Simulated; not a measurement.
The starting structures come from a database of crystals and need not be the phases stable at ambient conditions.

# Evanescent states of Ga2HgTe4 (I-4, not sure to be the ambient phase, 7 atoms a cell, 32.8 Å³ an atom) along the normal of (100)

Level of theory: r2SCAN (plane waves, PAW).

The gap is the functional's own, uncorrected, and κ follows it; spin-orbit coupling is left out.

Energies count from the valence-band top; κ is the least over a 6×4 mesh across the current.

```
E (eV)  κ (1/Å)  where
------  -------  -----
0.04      0.029      Γ
0.10      0.049      Γ
0.17      0.061      Γ
0.24      0.070      Γ
0.32        [?]      Γ
0.39        [?]      Γ
0.46        [?]      Γ
0.53        [?]      Γ
0.59        [?]      Γ
0.67        [?]      Γ
0.73        [?]      Γ
0.81        [?]      Γ
0.88      0.069      Γ
0.94      0.060      Γ
1.01      0.048      Γ
1.08      0.026      Γ
```

Task: Fill in the missing entries.

Result: 
- 0.32, κ (1/Å): 0.076
- 0.39, κ (1/Å): 0.080
- 0.46, κ (1/Å): 0.083
- 0.53, κ (1/Å): 0.084
- 0.59, κ (1/Å): 0.084
- 0.67, κ (1/Å): 0.082
- 0.73, κ (1/Å): 0.080
- 0.81, κ (1/Å): 0.075
